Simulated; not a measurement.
InP under load (space group I-4m2), r2SCAN with spin-orbit coupling, rigid bands. Condition of this run: biaxial stress xx = yy = -1 GPa (compression positive) (the target of the relaxation). Band gap 0.89 eV, N_c = 5.25e17 cm⁻³ and N_v = 7.97e18 cm⁻³ at 300 K, conductivity masses along y (a = (0.00, 2.99, 2.92) Å; b = (2.99, 0.00, 2.92) Å; c = (2.99, 2.99, 0.00) Å) of 0.0818 mₑ (electrons) and 0.509 mₑ (holes). Take k_BT = 0.02585 eV.

**Question.** What thermal injection velocity √(2k_BT/πm) limits a ballistic channel along the direction named?

**Answer.** 1.88e7 cm/s for electrons and 7.54e6 cm/s for holes, a ratio of √(m_h/m_e) = 2.49, for dilute carriers.

**Question.** A film of it is 8 nm thick, with its normal along the direction named. Estimate the confinement energies in an infinite well.

**Answer.** ħ²π²/(2m t²) = 0.376 eV·nm²/(m/mₑ × t²) gives 71.8 meV for electrons and 11.5 meV for holes, so the gap would widen to about 0.97 eV. Finite barriers and nonparabolic bands lower this, and with several valleys or bands the heaviest mass along the normal sets the lowest level, not this average.

**Question.** Find the intrinsic carrier density and the intrinsic Fermi level.

**Answer.** n_i = √(N_c N_v) exp(−E_g/2k_BT) = 2.05e18 × exp(−17.21) = 6.8e10 cm⁻³. The level lies (k_BT/2) ln(N_v/N_c) = 35 meV from mid-gap (positive towards the conduction band). Each 0.1 eV added to the gap lowers n_i by a factor of 6.9.

Rigid bands with the computed gap; masses take one relaxation time for all states.
